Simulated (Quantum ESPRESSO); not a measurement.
Quantum ESPRESSO run on Ca (Fm-3m, 1 atom in the cell): self-consistent single point.

Method: PBE, SSSP 1.1.2 precision (PBE) pseudopotentials (plane waves; Quantum ESPRESSO).

```xyz
1
Lattice="-2.7296 0.0000 2.7296 0.0000 2.7296 2.7296 -2.7296 2.7296 0.0000" Properties=species:S:1:pos:R:3 pbc="T T T"
Ca     0.0000     0.0000     0.0000
```

Reference input (self-consistent single point, DFT, PBE, plane waves, SSSP 1.1.2 precision (PBE) pseudopotentials): ecutwfc = 50 Ry; ecutrho = 400 Ry; occupations = smearing; smearing = marzari-vanderbilt; degauss = 0.0073499 Ry; potentials = {Ca: Ca_pbe_v1.uspp.F.UPF}; K_POINTS = automatic 7 7 7 0 0 0; conv_thr = 1e-09 Ry; mixing_beta = 0.4. This run's input differs from it in these lines:

```diff
@@ -21,3 +21,3 @@
 &electrons
-   conv_thr = 1.0d-9
+   conv_thr = 7.3e-03
    mixing_beta = 0.4
```

Output, abridged:

```
     Self-consistent Calculation

     iteration #  1     ecut=    50.00 Ry     beta= 0.40

---- Real-time Memory Report at c_bands before calling an iterative solver
           162 MiB given to the printing process from OS
            28 MiB allocation reported by mallinfo(arena+hblkhd)
------------------

     Threshold (ethr) on eigenvalues was too large:
     Diagonalizing with lowered threshold

---- Real-time Memory Report at c_bands before calling an iterative solver
           168 MiB given to the printing process from OS
            37 MiB allocation reported by mallinfo(arena+hblkhd)
------------------
     End of self-consistent calculation

     the Fermi energy is     5.2751 ev

!    total energy              =     -74.92496623 Ry
     estimated scf accuracy    <       0.00163074 Ry
     smearing contrib. (-TS)   =      -0.00005067 Ry
     internal energy E=F+TS    =     -74.92491556 Ry

     convergence has been achieved in   1 iterations

     Forces acting on atoms (cartesian axes, Ry/au):

     atom    1 type  1   force =     0.00000000    0.00000000    0.00000000

     Total force =     0.000000     Total SCF correction =     0.000000

          total   stress  (Ry/bohr**3)                   (kbar)     P=       58.09
   0.00039488  -0.00000000   0.00000000           58.09       -0.00        0.00
  -0.00000000   0.00039488   0.00000000           -0.00       58.09        0.00
   0.00000000   0.00000000   0.00039488            0.00        0.00       58.09

   JOB DONE.
```

The run converged in 1 iterations. Against the reference run the free energy goes up by 2.7 meV/atom and the pressure goes from 0.75 to 5.81 GPa.

The starting cell comes from a database of computed structures (which also holds hypothetical and non-ambient phases and stackings), without a prior relaxation at this level. Its lattice was rescaled by a random factor within 2.5 % of one. The pressure of about 6 GPa is mostly an artefact of the loose conv_thr, which stopped the run after one iteration, and doesn't measure how far the cell is from its equilibrium volume: the tightly converged reference run gives 0.75 GPa for the same cell.
